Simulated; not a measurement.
Start from Cs₂SnI₆ (space group Fm-3m, No. 225).

```
CELL_PARAMETERS angstrom
      0.00000     6.01645     6.01645
      6.01645     0.00000     6.01645
      6.01645     6.01645     0.00000
ATOMIC_POSITIONS crystal
  Cs 0.25000 0.25000 0.25000
  Cs 0.75000 0.75000 0.75000
  Sn 0.00000 0.00000 0.00000
  I  0.75806 0.24194 0.24194
  I  0.24194 0.75806 0.75806
  I  0.24194 0.75806 0.24194
  I  0.75806 0.24194 0.75806
  I  0.24194 0.24194 0.75806
  I  0.75806 0.75806 0.24194
```

Cartesian axes are those of the cell as printed.

Level of theory: Kohn–Sham DFT with the PBE functional, run with PAW and 420 eV plane waves, no spin-orbit coupling, earlier PAW set.

Base values:

- Volume per atom = 48.40 Å³

Now apply this change: compressive biaxial strain of 1.64 % in the plane normal to [001], as in epitaxy on a mismatched substrate; the out-of-plane cell vector and the atoms relax.

### Question
How does this affect the volume per atom?

### Answer
The volume per atom drops by 0.722 Å³, from 48.40 Å³ to 47.67 Å³.

No phonon test of stability was made.
